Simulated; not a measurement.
```yaml
crystal:
  lattice:
    - [4.36891, 0.00000, 0.00000]
    - [-2.18446, 3.78359, 0.00000]
    - [0.00000, 0.00000, 25.06097]
  atoms:
    - { symbol: In, position: [0.00000, 0.00000, 0.00020] }
    - { symbol: As, position: [0.00000, 0.00000, 0.10741] }
    - { symbol: In, position: [0.66667, 0.33333, 0.14309] }
    - { symbol: As, position: [0.66667, 0.33333, 0.24993] }
    - { symbol: In, position: [0.33333, 0.66667, 0.28565] }
    - { symbol: As, position: [0.33333, 0.66667, 0.39249] }
    - { symbol: In, position: [0.00000, 0.00000, 0.42840] }
    - { symbol: As, position: [0.00000, 0.00000, 0.53563] }
    - { symbol: In, position: [0.33333, 0.66667, 0.57151] }
    - { symbol: As, position: [0.33333, 0.66667, 0.67872] }
    - { symbol: In, position: [0.00000, 0.00000, 0.71439] }
    - { symbol: As, position: [0.00000, 0.00000, 0.82119] }
    - { symbol: In, position: [0.66667, 0.33333, 0.85710] }
    - { symbol: As, position: [0.66667, 0.33333, 0.96431] }
```

Computed with PBE (plane waves to 420 eV, PAW). Spin–orbit coupling is left out; PBE gaps are too small against experiment. Its k-point mesh 12×12×2, Fermi–Dirac width 0.01 eV.

Q: Which polytype is this, and how does it compare with the cubic form?

A: InAs 7H (hcchhch), stacking ACBABAC, hexagonality 57 %, space group P3m1 (a stacking that need not occur in nature); +5.0 meV/atom against 3C, layer spacing over a = 0.8195 (ideal 0.8165).
